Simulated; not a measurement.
BP under load (space group I-4m2), the program with PBE with spin-orbit coupling, rigid bands. Condition of this run: uniaxial stress along [001] of -12 GPa (compression positive) (the target of the relaxation). Band gap 0.92 eV, N_c = 2.67e19 cm⁻³ and N_v = 1.18e19 cm⁻³ at 300 K, conductivity masses along z (a = (0.00, 2.25, 2.35) Å; b = (2.25, 0.00, 2.35) Å; c = (2.25, 2.25, 0.00) Å) of 0.245 mₑ (electrons) and 0.276 mₑ (holes). Take k_BT = 0.02585 eV.

Find the intrinsic carrier density and the intrinsic Fermi level.

n_i = √(N_c N_v) exp(−E_g/2k_BT) = 1.77e19 × exp(−17.79) = 3.3e11 cm⁻³. The level lies (k_BT/2) ln(N_v/N_c) = -11 meV from mid-gap (positive towards the conduction band). Each 0.1 eV added to the gap lowers n_i by a factor of 6.9.

A film of it is 8 nm thick, with its normal along the direction named. Estimate the confinement energies in an infinite well.

ħ²π²/(2m t²) = 0.376 eV·nm²/(m/mₑ × t²) gives 24.0 meV for electrons and 21.3 meV for holes, so the gap would widen to about 0.97 eV. Finite barriers and nonparabolic bands lower this, and with several valleys or bands the heaviest mass along the normal sets the lowest level, not this average.

What thermal injection velocity √(2k_BT/πm) limits a ballistic channel along the direction named?

1.09e7 cm/s for electrons and 1.02e7 cm/s for holes, a ratio of √(m_h/m_e) = 1.06, for dilute carriers.

Rigid bands with the computed gap; masses take one relaxation time for all states. Geometry: cell and atoms relaxed with PBEsol.
